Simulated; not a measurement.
Consider HfS3 (space group P2_1/m, No. 11; a cell from a computed database, its experimental status unchecked; layered, stacked along the Cartesian z axis).

```
HfS3
1.0
    5.05358     0.00000     0.00000
    0.00000     3.57993     0.00000
   -1.10334     0.00000     8.83217
Hf S
2 6
Cartesian
  0.71066   2.68495   5.79767
  3.23959   0.89498   3.03451
  4.27093   2.68495   1.46609
 -0.32069   0.89498   7.36608
  0.71053   0.89498   3.93409
  3.23971   2.68495   4.89808
  1.77520   0.89498   7.32957
  2.17504   2.68495   1.50260
```

Cartesian axes are those of the cell as printed.

Calculations: PBE-D3(BJ), without spin-orbit coupling.

Modification: every lattice vector is shortened by 2.90 %, atoms relaxed at fixed cell.

**Question.** Predict the stress tensor and what it implies for the stiffness.

**Answer.** Stress of the strained cell less that of the base (GPa, compression positive):
```
   5.62    0.00    0.02
   0.00    7.00    0.00
   0.02    0.00    3.99
```

Then B = −ΔP/(ΔV/V₀) with ΔV/V₀ = -0.0845 gives secant stiffness values (nonlinear terms included at this strain): B (at held cell shape, above the free-shape value) ≈ 65 GPa.

As a check, the harmonic strain energy −½ V₀ Δσ:ε is 30 meV/atom; the computed energy rise is 26 meV/atom.

Stability against distortions was not tested.
